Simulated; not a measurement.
Take ZnCu2SnS4 (space group I-4, No. 82; a = 5.468 Å, c = 10.935 Å) as the base. Axes: x, y, z lie along a, b, c of the conventional cell.

Level of theory: PBE (PAW, no spin-orbit coupling).

Base values:

The shortest interatomic distance comes out as 2.317 Å. The pressure is 0.0 GPa.

Modification: uniaxial strain ε_xx = −2.25 %, all other strain components held at zero, atoms relaxed at fixed cell.

**Question.** What happens to the energy relative to the base, shortest interatomic distance and pressure?

**Answer.** The energy increases by 3.0 meV/atom; the shortest interatomic distance drops by 0.019 Å to 2.298 Å; the pressure (mean of the normal stresses, compression positive) goes from zero to 1.6 GPa.

No phonon test of stability was made. All final runs are without spin polarisation. Gaps under 0.05 eV, about the width of the smearing, are given as zero.
